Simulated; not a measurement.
Start of a relaxation of (ZnO)4/(NbN)4 rock salt (110) superlattice on NbN (ZnO and NbN held in this type, which need not be the stable form) (the substrate's cell is 0.2 % off cubic on its mesh, so the two in-plane strains differ):

```yaml
crystal:
  lattice:
    - [3.12838, 0.00000, 0.00000]
    - [0.00000, 4.41669, 0.00000]
    - [0.00000, 0.00000, 12.27341]
  atoms:
    - { symbol: Zn, position: [0.00000, 0.00000, 0.00000] }
    - { symbol: O, position: [0.00000, 0.50000, 0.00000] }
    - { symbol: Zn, position: [0.50000, 0.50000, 0.12255] }
    - { symbol: O, position: [0.50000, 0.00000, 0.12255] }
    - { symbol: Zn, position: [0.00000, 0.00000, 0.24511] }
    - { symbol: O, position: [0.00000, 0.50000, 0.24511] }
    - { symbol: Zn, position: [0.50000, 0.50000, 0.36766] }
    - { symbol: O, position: [0.50000, 0.00000, 0.36766] }
    - { symbol: Nb, position: [0.00000, 0.00000, 0.49266] }
    - { symbol: N, position: [0.00000, 0.50000, 0.49266] }
    - { symbol: Nb, position: [0.50000, 0.50000, 0.62011] }
    - { symbol: N, position: [0.50000, 0.00000, 0.62011] }
    - { symbol: Nb, position: [0.00000, 0.00000, 0.74755] }
    - { symbol: N, position: [0.00000, 0.50000, 0.74755] }
    - { symbol: Nb, position: [0.50000, 0.50000, 0.87500] }
    - { symbol: N, position: [0.50000, 0.00000, 0.87500] }
```

Computed with PBE (plane waves to 420 eV, PAW). No spin–orbit coupling; the runs are not spin-polarised. Its k-point mesh 12×8×3, Fermi–Dirac width 0.05 eV.

Held fixed: cell quantities a, b, angles; free forces relaxed under 0.02 eV/Å.

What does it relax into, and how much energy is released?

The energy falls by 0.903 eV, and the end has space group Pmmn, which the start had and the run cannot lower.

```yaml
crystal:
  lattice:
    - [3.12838, 0.00000, 0.00000]
    - [0.00000, 4.41669, 0.00000]
    - [0.00000, 0.00000, 12.47880]
  atoms:
    - { symbol: Zn, position: [0.00000, 0.00000, 0.00321] }
    - { symbol: O, position: [0.00000, 0.50000, 0.99498] }
    - { symbol: Zn, position: [0.50000, 0.50000, 0.12318] }
    - { symbol: O, position: [0.50000, 0.00000, 0.12634] }
    - { symbol: Zn, position: [0.00000, 0.00000, 0.24448] }
    - { symbol: O, position: [0.00000, 0.50000, 0.24132] }
    - { symbol: Zn, position: [0.50000, 0.50000, 0.36446] }
    - { symbol: O, position: [0.50000, 0.00000, 0.37269] }
    - { symbol: Nb, position: [0.00000, 0.00000, 0.50923] }
    - { symbol: N, position: [0.00000, 0.50000, 0.48629] }
    - { symbol: Nb, position: [0.50000, 0.50000, 0.61235] }
    - { symbol: N, position: [0.50000, 0.00000, 0.62972] }
    - { symbol: Nb, position: [0.00000, 0.00000, 0.75531] }
    - { symbol: N, position: [0.00000, 0.50000, 0.73794] }
    - { symbol: Nb, position: [0.50000, 0.50000, 0.85844] }
    - { symbol: N, position: [0.50000, 0.00000, 0.88137] }
```
